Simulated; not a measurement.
Here is the system:

```
CaC2
1.0
   -1.94511     1.94511     3.19576
    1.94511    -1.94511     3.19576
    1.94511     1.94511    -3.19576
Ca C
1 2
Direct
  0.00000   0.00000   0.00000
  0.59860   0.59860   0.00000
  0.40140   0.40140   0.00000
```

Computed with PBE, rigid bands (plane waves, PAW, scalar-relativistic). Condition of this run: functional PBE, cell relaxed with it. How the cell was made: cell and atoms relaxed with PBE.

Problem. What conductivity effective mass do dilute holes have at 300 K?

Solution. 2.5 (x), 2.5 (y), 3.7 (z) mₑ.

Problem. Predict the electron conductivity mass (n e² τ/σ) at 300 K, by direction if it differs.

Solution. 0.58 (x), 0.58 (y), 0.33 (z) mₑ.

Problem. And the band gap?

Solution. 1.37 eV at this level; semilocal functionals usually fall short of the measured gap.

Rigid bands, one relaxation time for all states, no polarons. Spin-orbit coupling is left out; where it splits the top of the valence band it changes the hole mass and lowers the gap by about a third of the splitting.

Computed structure, not matched to a measured one here, so possibly hypothetical: CaC2 (I4/mmm).
